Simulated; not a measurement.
The starting structures come from a database of crystals and need not be the phases stable at ambient conditions.

By PBEsol, the system below comes out a metal.

Given:

```yaml
crystal:
  lattice:
    - [3.00529, 0.00000, 0.00000]
    - [0.00000, 12.02357, 0.00000]
    - [1.50265, 0.00000, 2.60266]
  atoms:
    - { symbol: V, position: [0.66667, 0.41085, 0.66667] }
    - { symbol: V, position: [0.33333, 0.58915, 0.33333] }
    - { symbol: V, position: [0.33333, 0.91085, 0.33333] }
    - { symbol: V, position: [0.66667, 0.08915, 0.66667] }
    - { symbol: Ge, position: [0.66667, 0.75000, 0.66667] }
    - { symbol: Ge, position: [0.33333, 0.25000, 0.33333] }
    - { symbol: C, position: [0.00000, 0.50000, 0.00000] }
    - { symbol: C, position: [0.00000, 0.00000, 0.00000] }
```

Space group of this cell: P6_3/mmc. The cell is taken as given; by PBEsol its mean pressure is -4.7 GPa.

The current flows along the normal of the first two printed cell vectors, the (100) plane of the conventional cell. No spin-orbit coupling; the value is a mean over 0.1 eV about the Fermi level.

Question: Estimate the ballistic conductance per area that PBEsol returns for this system.

Answer: 0.71 × 10¹⁵ S/m² for both spins.
